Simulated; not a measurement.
Strongest site found for Al on several surfaces, against an atom of fcc Al.

Host crystals: corundum, with a band gap; zinc-blende GaAs, with a band gap; monoclinic HfO2, with a band gap; monolayer 1H WS2, with a band gap; monoclinic ZrO2, with a band gap (PBE, scalar-relativistic without spin-orbit coupling).

Method: PBE (plane waves to 420 eV, PAW).

Counted are starts at which the adsorbate stayed whole and on top. Thin slabs; no dispersion, zero-point or thermal terms; negative values mean that Al is more stable on the surface than in fcc Al, and a positive value doesn't rule out that a free Al atom binds.

| surface, area an adsorbate | bonded to | E_ads (eV) | shortest bond to the host (Å) |
|---|---|---|---|
| fcc Pd (111), 27 Å² | 3 Pd | -1.15 | 2.38 |
| hcp Co, ferromagnetic (0001), 22 Å² | 3 Co | -0.05 | 2.41 |
| monoclinic HfO2 (100) (2 O on top), 28 Å² | 4 Hf + 2 O | 0.84 | [?] |
| zinc-blende GaAs (110) (As + Ga on top), 47 Å² | 2 As + Ga | [?] | 2.52 |
| monolayer 1H WS2 basal plane, 79 Å² | 2 S | 2.31 | 2.57 |
| monoclinic ZrO2 (100) (2 O on top), 28 Å² | 2 O + 4 Zr | 0.63 | 1.83 |
| fcc Al (111), 28 Å² | 3 Al | 0.82 | 2.67 |
| corundum (0001) (Al on top), 20 Å² | Al + 3 O | 1.01 | 2.05 |
| fcc Ag (111), 30 Å² | 3 Ag | 0.95 | 2.58 |

Problem. Complete the blanks.

Solution. 
- monoclinic HfO2 (100) (2 O on top), 28 Å², shortest bond to the host (Å): 1.86
- zinc-blende GaAs (110) (As + Ga on top), 47 Å², E_ads (eV): 0.90
